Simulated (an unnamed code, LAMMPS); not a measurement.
Crystalline C, 1000 atoms, one frame of classical dynamics at 1500 K, cell scaled from the potential's lattice parameter to the PBE one and held. Cell 17.86 × 17.86 × 17.86 Å, C1000, 1000 atoms. Prepared with LAMMPS with Erhart-Albe potential (SiC_Erhart-Albe.tersoff): 30 ps at 1500 K at fixed volume, last frame. 

Basis: localised support functions (accuracy medium) on a full density matrix. k-points: zone centre alone; occupations: Fermi-Dirac, 0.13 eV; spin polarisation not allowed. No spin-orbit coupling.

Question: Estimate the bonding that the unnamed code with PBE, support functions at accuracy medium on the grid of 420 eV returns for this input.

Answer: 
coordination (neighbours within 1.788 Å): 100.0 % 4-fold
C-C bonds, mean ± spread: 1.549 ± 0.057 Å
bond angles, mean ± spread: 109.4° ± 3.7°
pressure (static part): 4.31 GPa
